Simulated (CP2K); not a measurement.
**Converging shifted k-point meshes: TiAl (P4mm, 2 atoms in the cell)**

```
CELL_PARAMETERS angstrom
      2.84415     0.00000     0.00000
      0.00000     2.84415     0.00000
      0.00000     0.00000     4.09035
ATOMIC_POSITIONS crystal
  Ti 0.00000 0.00000 0.01222
  Al 0.50000 0.50000 0.50000
```

Level of theory: PBE, GPW, DZVP-MOLOPT-SR-GTH basis, GTH-PBE potentials (GTH_POTENTIALS) (CP2K).

Base settings: CUTOFF = 600 Ry; REL_CUTOFF = 60 Ry; SMEAR/METHOD = GAUSSIAN; SIGMA = 0.1 eV; KPOINTS/SCHEME = MONKHORST-PACK 5 5 4; GAMMA_CENTERED = T; XC_FUNCTIONAL = PBE; Ti/BASIS_SET = DZVP-MOLOPT-SR-GTH; Ti/POTENTIAL = GTH-PBE-q12; Al/BASIS_SET = DZVP-MOLOPT-SR-GTH.

In this ladder: GAMMA_CENTERED = default.

Only quantities that move along the ladder and can be compared are tabulated.

The starting cell has typed, rounded lattice constants, without a prior relaxation at this level. Its lattice was rescaled by up to half a per cent. One atom was moved a little off its site on purpose. Spin polarisation is off. Values carry the incompleteness of an atom-centred basis. Without a gap this mesh is coarse (it stands for a supercell whose shortest vector is 14 Å).

```csv
KPOINTS/SCHEME,free energy less the last step's (meV/atom),pressure (GPa),largest difference of a force vector from the last step's (eV/Å)
MONKHORST-PACK 2 2 2,845.02,5.81,0.177
MACDONALD 3 3 2 0.1666666667 0.1666666667 0,137.46,0.49,0.013
MACDONALD 3 3 3 0.1666666667 0.1666666667 0.1666666667,62.34,-0.54,0.029
MACDONALD 4 4 3 0 0 0.1666666667,-14.40,-2.21,0.031
MACDONALD 5 5 3 0.1 0.1 0.1666666667,-14.98,-2.42,0.003
MACDONALD 5 5 4 0.1 0.1 0,-17.46,-2.30,0.008
MONKHORST-PACK 6 6 4,-6.79,-2.12,0.000
MACDONALD 7 7 5 0.07142857143 0.07142857143 0.1,1.84,-1.88,0.005
MONKHORST-PACK 8 8 6,-2.72,-1.87,0.007
MACDONALD 10 10 7 0 0 0.07142857143,-0.47,-1.95,0.005
MACDONALD 12 12 9 0 0 0.05555555556,0.92,-1.90,0.003
MACDONALD 15 15 11 0.03333333333 0.03333333333 0.04545454545,0.00,-1.90,0.000
```

Coarsest KPOINTS/SCHEME that holds the free energy within 5 meV/atom of the last step, with all finer ones: MACDONALD 7 7 5 0.07142857143 0.07142857143 0.1; the step before is off by 6.8 meV/atom.

Coarsest KPOINTS/SCHEME that holds the forces within 0.02 eV/Å of the last step, with all finer ones: MACDONALD 5 5 3 0.1 0.1 0.1666666667; the step before is off by 0.031 eV/Å.

Coarsest KPOINTS/SCHEME that holds the pressure within 0.1 GPa of the last step, with all finer ones: MACDONALD 7 7 5 0.07142857143 0.07142857143 0.1; the step before is off by 0.22 GPa.

Two neighbours can agree and both be off: MACDONALD 4 4 3 0 0 0.1666666667 and MACDONALD 5 5 3 0.1 0.1 0.1666666667 differ by 0.58 meV/atom in the free energy, yet lie about 15 meV/atom from the last step.
